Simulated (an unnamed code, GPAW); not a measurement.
# Code comparison for MnFeSi4 (P4/mmm, 6 atoms in the cell)

Self-consistent single point.

```
MnFeSi4
1.0
    2.72947     0.00000     0.00000
    0.00000     2.72947     0.00000
    0.00000     0.00000    10.28549
Mn Fe Si
1 1 4
Direct
  0.00000   0.00000   0.50000
  0.00000   0.00000   0.00000
  0.50000   0.50000   0.36453
  0.50000   0.50000   0.63547
  0.50000   0.50000   0.86434
  0.50000   0.50000   0.13566
```
Moments meant for the start (each program seeds them in its own way; μB, in the order of the atoms Mn Fe Si Si Si Si): 4.0 0.0 0.0 0.0 0.0 0.0.

Shared settings, as the unnamed code writes them: kpoints.mp_grid.grid = 7 7 2; scf.occupations.method = fermi_dirac; scf.occupations.width = 0.0073 Ry. Potentials and cutoffs stand in the table.

| code | model | pressure (GPa) | largest force (eV/Å) | cutoff |
|---|---|---|---|---|
| unnamed code | LDA (PW92), PAW files made with PBE | -9.17 | 0.392 | default |
| GPAW | LDA (Perdew-Wang 92), GPAW PAW datasets LDA (gpaw-data 1.0.1) | -8.08 | 0.321 | 850 eV |

Size of the force on each atom (eV/Å): Sizes of forces hide their directions.

```tsv
code	Mn1	Fe2	Si3	Si4	Si5	Si6
unnamed code	0.000	0.000	0.392	0.392	0.310	0.310
GPAW	0.000	0.000	0.321	0.321	0.247	0.247
```

In both programs the starting moments vanished: both runs ended non-magnetic, which need not be the lowest state. The unnamed code warned that a starting moment was not kept.

The spread over the programs that give each value: pressure within 1.09 GPa; largest force within 0.071 eV/Å.

The unnamed code's pressure is given at a fixed set of plane waves, as the other plane-wave codes print theirs; with its correction for the finite basis it is -9.09 GPa.

The starting cell comes from a database of computed structures (which also holds hypothetical and non-ambient phases and stackings), without a prior relaxation at this level.

Left out of this page: Elk (not drawn, or without a comparable value).

Keys are those of the unnamed code.
